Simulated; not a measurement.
The starting structures come from a database of crystals and need not be the phases stable at ambient conditions.

 Where the default PAW files enter, the runs use the earlier of the program's two default sets.

Consider the following.

```
CELL_PARAMETERS angstrom
      6.00420     0.00000     0.00000
      0.00000     6.65109     0.00000
      0.00000     3.32555     1.92000
ATOMIC_POSITIONS crystal
  Sn 0.00000 0.00000 0.00000
  Se 0.26541 0.33333 0.00000
  Se 0.73459 0.66667 0.00000
```

Space group of this cell: P-3m1, CdI2 type. The cell was relaxed by PBE-D3(BJ).

Transport runs along the normal of the first two printed cell vectors, the (110) plane of the conventional cell.

No gap correction and no spin-orbit coupling; mid-gap values are interpolated between computed energies.

Q: State the band gap and the smallest decay constant κ at mid-gap according to r2SCAN.

A: Gap 0.61 eV on a 6×16×16 mesh; κ = 0.115 1/Å, the smallest on a coarse 6×6 mesh of in-plane wavevectors, at (-0.333, 0.167) of the in-plane reciprocal vectors; a finer mesh may find a smaller one elsewhere. At the zone centre, at the nearest computed energy, the slowest state has κ = 0.115 1/Å, nearly the same.
